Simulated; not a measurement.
Start from GaN in the zinc blende structure (space group F-43m, No. 216; a = 4.498 Å).

Levels (PAW): r2SCAN (500 eV, no spin-orbit coupling); HSE06 (420 eV, spin-orbit coupling left out).

Its gap is 2.17 eV with r2SCAN and 3.00 eV with HSE06.

Perturbation: a fraction x = 0.5 of the Ga sites is given to Al, ordered in a cell of 8 atoms (starting symmetry Pmn2_1) and fully relaxed.

With r2SCAN the gap becomes 3.23 eV.

**Question.** If the HSE06 correction stayed the same, what would the HSE06 gap be, and what does the HSE06 run give?

**Answer.** A rigid correction of +0.83 eV gives 4.06 eV. The HSE06 run gives 4.02 eV, so the correction itself changes by -0.04 eV.

Single points use the geometry relaxed with r2SCAN. The hybrid gap comes from the SCF mesh plus the semilocal run's edge points and a few special points and is an upper bound. These are small ordered cells, not random alloys; other orderings at the same x differ. Whether these cells are dynamically stable was not tested. This is not the structure that GaN has at room temperature and ambient pressure. This is not the structure that AlN has at room temperature and ambient pressure.
